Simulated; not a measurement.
# V_K in KBr (Fm-3m)

All values below come from PBE, PAW (plane waves to 420 eV). Cell: 64 sites, 2×2×2 repeats of a cell of 8 atoms; final energies on a 2×2×2 shifted mesh. The defect is a potassium vacancy, not the self-trapped hole that is also called V_K. Charged cells carry a point-charge image correction with potential alignment at far atoms. Dielectric constants: PBE linear response of the host. Host gap at this level: 4.32 eV. These values are not converged in cell size to better than tenths of an eV. The semilocal functional narrows the gap, so deep levels can fall outside it. Spin–orbit coupling is left out. Each state is the lowest found from its start.

Formation energies E_f are given with the Fermi level at the valence-band maximum. Chemical conditions: Br-rich (Δμ(K) = -3.54 eV; only phases computed here count); K-rich (Δμ(K) = 0.00 eV; only phases computed here count). Reference phases: K: bcc K; Br: solid bromine.

Charges with a result: +1, 0, −1. Others weren't obtained, and one of them could lie lower, also by skipping a charge.

```csv
charge,moment (μB),point group,largest move off a lattice site (Å),image correction with alignment (eV),"E_f, Br-rich (eV)","E_f, K-rich (eV)",above the lowest spin state (eV)
+1*,fractional,–,0.11,–,–,–,0.00
+1†,not spin-polarised,–,0.12,0.01,–,–,0.01
0†,1.0,–,0.12,0.00,1.19,4.73,0.00
0†,1.0,–,0.12,0.00,1.19,4.73,0.00
−1,not spin-polarised,Oh,0.15,0.36,1.49,5.03,0.00
```

* At this level the carrier isn't localised at the defect: at charge +1 holes occupy the valence band. PBE spreads holes too widely (in real KBr they self-trap on pairs of Br ions), so this doesn't show that the state is shallow, and this cell gives it no level.

† Not settled in this cell, so no level is given: charge 0: a level filled in part, carriers not clearly localised.

Point groups are those of the whole cell at tolerances of 0.03 and 0.1 Å ("near" where only the looser one holds); none is given for unsettled states.

Starting moments that weren't kept: charge 0 began with 3 μB and ended with 1.0.

All states together cost around 3.0 core-hours (rough).
